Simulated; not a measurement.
In an H-capped Si nanowire along [110], 24 atoms a period besides the caps, the lowest empty band has its minimum at Γ and lies 0.069 eV higher 0.0494 Å⁻¹ away along the axis.

Calculation: PBE (plane waves to 420 eV, PAW). Mesh 1×1×8. No spin polarisation. It repeats along c; a and b span vacuum. An idealised model, cut from the bulk lattice and relaxed: its period is 3.98 Å, against 3.87 Å along [110] in bulk Si. It keeps the symmetry and the number of atoms a period of its start, so it need not be a minimum against all distortions.

**Question.** Estimate the electron mass along the axis.

**Answer.** For a parabola ΔE = ħ²Δk²/2m, and ħ²/2mₑ = 3.810 eV Å². So m/mₑ = 3.810 × 0.0494²/0.069 = 0.13. The curvature over a step a third as long gives 0.13; the band is close to a parabola here.
